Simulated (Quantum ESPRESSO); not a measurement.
## Quick settings and what they miss: AgF₂ (P2_1/c, 6 atoms in the cell)

Self-consistent single point without spin polarisation. Real AgF₂ (Ag²⁺, d⁹) is an antiferromagnet, so all values here are for a non-magnetic state and show only the effect of the settings.

```yaml
crystal:
  lattice:
    - [3.67366, 0.00000, 0.00000]
    - [0.00000, 5.17849, 0.00000]
    - [-3.52321, 0.00000, 4.61111]
  atoms:
    - { symbol: Ag, position: [0.00000, 0.50000, 0.50000] }
    - { symbol: Ag, position: [0.00000, 0.00000, 0.00000] }
    - { symbol: F, position: [0.76615, 0.20661, 0.19731] }
    - { symbol: F, position: [0.23385, 0.79339, 0.80269] }
    - { symbol: F, position: [0.23385, 0.70661, 0.30269] }
    - { symbol: F, position: [0.76615, 0.29339, 0.69731] }
```

Method: PBEsol, PSlibrary PAW (PBE) pseudopotentials (plane waves; Quantum ESPRESSO).

Base settings: ecutwfc = 55 Ry; ecutrho = 330 Ry; occupations = smearing; smearing = marzari-vanderbilt; degauss = 0.0073499 Ry; input_dft = pbesol; potentials = {Ag: Ag.pbe-n-kjpaw_psl.1.0.0.UPF, F: F.pbe-n-kjpaw_psl.1.0.0.UPF}; K_POINTS = automatic 9 5 6 0 0 0; conv_thr = 1e-10 Ry.

Tight run (finer mesh or higher cutoff; not a proven limit): ecutwfc: 55 Ry → 77 Ry; ecutrho: 330 Ry → 462 Ry; conv_thr: 1e-10 Ry → 7.3e-11 Ry; K_POINTS: automatic 9 5 6 0 0 0 → automatic 13 7 9 0 0 0. It gave Fermi level (on the code's own zero) 4.00 eV; pressure 1.04 GPa; largest force (vector length) 0.018 eV/Å.

Quick runs, as changes from the base:
- A: the base itself
- B: ecutwfc: 55 Ry → 44 Ry; ecutrho: 330 Ry → 264 Ry; K_POINTS: automatic 9 5 6 0 0 0 → automatic 2 2 2 0 0 0
- C: K_POINTS: automatic 9 5 6 0 0 0 → automatic 4 4 4 0 0 0
- D: ecutwfc: 55 Ry → 38 Ry; ecutrho: 330 Ry → 228 Ry; conv_thr: 1e-10 Ry → 7.3e-05 Ry; K_POINTS: automatic 9 5 6 0 0 0 → automatic 4 4 4 1 1 1
- E: ecutwfc: 55 Ry → 33 Ry; ecutrho: 330 Ry → 198 Ry; K_POINTS: automatic 9 5 6 0 0 0 → automatic 6 6 6 0 0 0
- F: ecutwfc: 55 Ry → 38 Ry; ecutrho: 330 Ry → 228 Ry; conv_thr: 1e-10 Ry → 7.3e-06 Ry; K_POINTS: automatic 9 5 6 0 0 0 → automatic 8 8 8 1 1 1

Energies are extrapolated to zero smearing width, which holds to low order in the width alone (under cold and Methfessel-Paxton smearing the free energy itself is taken).

Dashes: time of B, D, under 30 s; pressure of D, F, not trusted under this conv_thr with d or f elements.

The count of work is k-points × plane waves × bands × iterations; it is no time. Core times come from one kind of shared machine and are given to one figure; runs under 30 s give none.

The starting cell comes from a database of computed structures (which also holds hypothetical and non-ambient phases and stackings), without a prior relaxation at this level. Its lattice was rescaled by a random factor within 2.5 % of one. The run gives no clean gap (levels at the Fermi energy touch, overlap or are partly filled at this smearing), which does not show that the compound is a metal: the magnetic order of the Ag²⁺ ions, left out here, matters for its gap.

```tsv
run	energy less tight (meV/atom)	pressure less tight (GPa)	largest miss in a force vector (eV/Å)	count of work / tight	core time / tight (rough)
A	23.7	-1.03	0.003	0.21	0.2
B	75.8	0.33	0.224	0.015	–
C	27.5	-0.92	0.048	0.077	0.10
D	79.7	–	0.041	0.012	–
E	369.2	-29.11	0.017	0.096	0.10
F	82.0	–	0.005	0.11	0.1
```

Among the runs at the tight run's level, the energy misses run from 23.7 to 369.2 meV/atom.
